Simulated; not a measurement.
The starting structures come from a database of crystals and need not be the phases stable at ambient conditions.

By PBEsol, the system below comes out a metal.

Consider the following.

```yaml
crystal:
  lattice:
    - [2.97732, 0.00000, 0.00000]
    - [0.00000, 2.97732, 0.00000]
    - [0.00000, 0.00000, 2.97732]
  atoms:
    - { symbol: Al, position: [0.00000, 0.00000, 0.00000] }
    - { symbol: Rh, position: [0.50000, 0.50000, 0.50000] }
```

Space group of this cell: Pm-3m, CsCl type. The cell is taken as given; by PBEsol its mean pressure is -1.1 GPa.

G/A is the ballistic (Sharvin) conductance of the perfect crystal per area. The current runs along the normal of the first two printed vectors, the (001) plane. All runs by the program, plane waves and PAW, without spin-orbit coupling; the base is PBEsol.

| run | mean pressure (GPa) | G/A, both spins (10¹⁵ S/m²) |
|---|---|---|
| base | -1.1 | 0.47 |
| all lengths scaled by 0.98 | 13.3 | … |
| all lengths scaled by 1.02 | -11.9 | 0.47 |
| lengths across the current scaled by 1.02, ions clamped | -8.6 | 0.45 |
| lengths along the current scaled by 0.97, ions clamped | 5.8 | 0.45 |

**Question.** Fill in the missing entries.

**Answer.** 
- all lengths scaled by 0.98, G/A, both spins (10¹⁵ S/m²): 0.48
